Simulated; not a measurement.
Consider interstitial B in fcc Al, neutral cell. The step: one B atom jumps by itself; the atom moves 2.85 Å along (0.00, 0.50, 0.50) of the unit cell; the moving atom starts with neighbours 6 Al at 2.15 Å and ends with 6 Al at 2.15 Å. DFT values are from the program (plane-wave PAW, 420 eV unless said) in a cell of 32 host sites, spin-restricted, static, with no finite-size correction. Sites that were not tried may lie lower. For the PBE band: the saddle point's order was not checked, and it lies on a symmetry element of the cell, where a band can be held.

| Level | Forward barrier (eV) | Cost of the band or of the saddle's single point |
|---|---|---|
| CHGNet universal potential (has no charge state), its own band | 0.63 | - |
| PBE, a 3×3×3 k-point mesh shifted by half a step, band relaxed | 1.01 | roughly 10 core-minutes |
| PBE, a 5×5×5 k-point mesh shifted by half a step, same geometries | 1.02 | about 110 core-seconds (a rough figure) |
| r2SCAN at 500 eV, a 3×3×3 k-point mesh shifted by half a step, same geometries | ? | very roughly 60 core-seconds |

Complete the blanks.


- r2SCAN at 500 eV, a 3×3×3 k-point mesh shifted by half a step, same geometries, Forward barrier (eV): 1.10

The program is a quantum-chemistry and plane-wave code.
